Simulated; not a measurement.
Consider SrO in the rock salt structure (space group Fm-3m, No. 225; a = 5.195 Å). Axes: x, y, z lie along the cube axes.

Method: PBE, PAW, 420 eV (no SOC).

Now apply this change: the cell is stretched by 0.50 % along z with no lateral relaxation; the atoms relax in the strained cell.

Predict the stress tensor and what it implies for the stiffness.

Stress of the strained cell less that of the base (GPa, compression positive):
```
  -0.23    0.00    0.00
   0.00   -0.23    0.00
   0.00    0.00   -0.77
```

Then −Δσ_ii/ε with ε = 0.0050 gives relaxed-ion elastic constants: C33 ≈ 155 GPa.

Whether these cells are dynamically stable was not tested.
